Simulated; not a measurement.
GaP in the zinc blende type, held in plane at the (110) lattices named and relaxed along the normal. Left out are strains over 5 % and unequal in-plane strains.

Values marked by level come from PBE (plane waves to 420 eV, PAW); r2SCAN (plane waves to 500 eV, PAW); PBE with spin-orbit coupling (plane waves to 420 eV, PAW); HSE06 (plane waves to 420 eV, PAW); HSE06 with spin-orbit coupling (plane waves to 420 eV, PAW). Geometries and values that name no level are of the first. Values not marked SOC have no spin–orbit coupling; PBE gaps are too small against experiment. HSE06 ran on meshes of its own (5×4×5, 5×3×4, 4×3×4, 4×3×5); its edges and gaps are taken over the mesh and over extra points off it, mostly where PBE has its edges.

```tsv
in-plane lattice of	in-plane strain (%)	strain along the normal (%)
Si -3 %	-3.610	2.19
Si -2 %	-2.610	withheld
Si -1 %	-1.620	0.91
ZnS	-1.130	0.61
Si	-0.6300	0.36
AlP	0.04000	0.00
Si +1 %	0.3700	-0.15
Si +2 %	1.360	-0.60
Si +3 %	2.350	-1.03
BeTe	2.870	-1.22
AlAs	4.050	-1.63
```

Q: Fit y = a + b x to the rows shown by least squares, with x the second column and y the third, and predict the withheld row.

A: The fit gives a = 0.143 and b = -0.490, with a root-mean-square miss of 0.132 on the rows shown. At x = -2.610 it predicts 1.42; the run gives 1.54, a miss of -0.12.
